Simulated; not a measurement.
A 16-atom cell of (Al,Ga)As started in the zinc blende structure, site fractions Al 0.875, Ga 0.125, short-range order -0.14 in the first shell of the mixed sites (0 is random, a negative value favours unlike neighbours), space group F-43m at the end, an ordered arrangement that its symmetry holds. The mixed sublattice has 8 sites.

The mixing enthalpy is taken against the end members in the zinc blende type, relaxed in the same cell and mesh.

Computed with PBE (plane waves to 420 eV, PAW). No spin–orbit coupling; PBE gaps are too small against experiment. Its k-point mesh 4×4×4, Fermi–Dirac width 0.01 eV.

```csv
cell,energy at zero smearing (eV)
AlAs,-43156.916
GaAs,-69118.845
Al7GaAs8,-46402.136
```

Q: Work out the mixing enthalpy per mixed site and the interaction parameter Ω of a regular solution.

A: With x = 1/8 of the second end member, ΔH = [-46402.136 − 7/8 × (-43156.916) − 1/8 × (-69118.845)] / 8 = 3 meV against the separate end members. Ω = ΔH / x(1 − x) = 24 meV.
